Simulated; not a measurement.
A bare Na wire along [111], 31 atoms a period, stretched and compressed along its axis from its relaxed period of 3.639 Å. At ±1.5 and ±3 % the atoms keep the unstrained wire's fractional positions, so its width is held fixed. Only at +6 % are they relaxed, which lets the wire thin and lowers its energy and force.

Computed with PBE (plane waves to 420 eV, PAW). Mesh 1×1×18. No spin polarisation. One-dimensional cell, images about 11 Å apart. An idealised model, cut from the bulk lattice. Symmetry and one short period hold its shape; lower forms weren't sought. Buckling under compression is shut out by symmetry and the short period. Energies are free energies at a Fermi–Dirac width of 0.05 eV, from the unstrained cell.

```json
[
 {"strain (%)": "-3.0", "energy (meV a period)": "(withheld)", "axial force (nN)": "(withheld)"},
 {"strain (%)": "-1.5", "energy (meV a period)": "+13", "axial force (nN)": "-0.79"},
 {"strain (%)": "0.0", "energy (meV a period)": "0", "axial force (nN)": "0.00"},
 {"strain (%)": "+1.5", "energy (meV a period)": "+13", "axial force (nN)": "+0.75"},
 {"strain (%)": "+3.0", "energy (meV a period)": "(withheld)", "axial force (nN)": "(withheld)"},
 {"strain (%)": "+6.0", "energy (meV a period)": "+182", "axial force (nN)": "+2.53"}
]
```

Task: Complete the blanks.

Result: 
- +3.0, energy (meV a period): +51
- +3.0, axial force (nN): +1.47
- -3.0, energy (meV a period): +55
- -3.0, axial force (nN): -1.69
